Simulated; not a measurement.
Consider a 24-atom cell of (Hf,Zr)O2 started in the polar orthorhombic (Pca2_1) structure, site fractions Hf 0.125, Zr 0.875, short-range order -0.14 in the first shell of the mixed sites (0 is random, a negative value favours unlike neighbours), space group P1 at the end. Its start:

```xyz
24
Lattice="5.3385 0.0006 -0.0008 0.0012 10.2309 0.0018 -0.0008 0.0009 5.1463" Properties=species:S:1:pos:R:3 pbc="T T T"
Hf     2.8510     3.7501     1.3380
Zr     2.8417     8.8647     1.3302
Zr     5.1691     3.7508     3.9057
Zr     5.1735     8.8679     3.9009
Zr     2.4997     1.3730     3.8983
Zr     2.5047     6.4663     3.9043
Zr     0.1734     1.3726     1.3243
Zr     0.1722     6.4636     1.3284
O      4.6079     4.7572     0.6043
O      4.6368     9.8807     0.6058
O      3.3701     4.7611     3.1389
O      3.3772     9.8806     3.1830
O      0.7028     0.3699     3.1785
O      0.6938     5.4772     3.1946
O      1.9607     0.3539     0.6048
O      1.9601     5.4342     0.6096
O      1.4560     2.7623     2.6053
O      1.4479     7.8572     2.6261
O      1.2356     2.7552     0.0454
O      1.2298     7.8473     0.0514
O      3.8827     2.3885     0.0510
O      3.8985     7.4815     0.0436
O      4.1085     2.3849     2.6094
O      4.1159     7.4857     2.6166
```

The mixing enthalpy is taken against the end members in the polar orthorhombic (Pca2_1) type (which need not be the stable form of HfO2 and ZrO2), relaxed in the same cell and mesh.

Computed with PBE (plane waves to 420 eV, PAW). No spin–orbit coupling; PBE gaps are too small against experiment. Its k-point mesh 4×2×4, Fermi–Dirac width 0.01 eV.

| end member | weight | volume per atom (Å³) | PBE gap (eV) |
|---|---|---|---|
| HfO2 | 0.125 | 11.41 | 4.41 |
| ZrO2 | 0.875 | 11.60 | 3.86 |

Problem. Predict the alloy's volume, bond lengths, mixing enthalpy and gap.

Solution. 
- volume per atom: 11.58 Å³
- O–Zr bonds: 2.179 Å on average, from 2.041 to 2.301 (49)
- Hf–O bonds: 2.168 Å on average, from 2.044 to 2.290 (7)
- mixing enthalpy per site of the mixed sublattice: 0 meV
- departure of the mean lattice parameter from Vegard's line: under 0.15 %, inside the noise of the relaxations
- PBE gap over the mesh and listed points off it: 3.90 eV
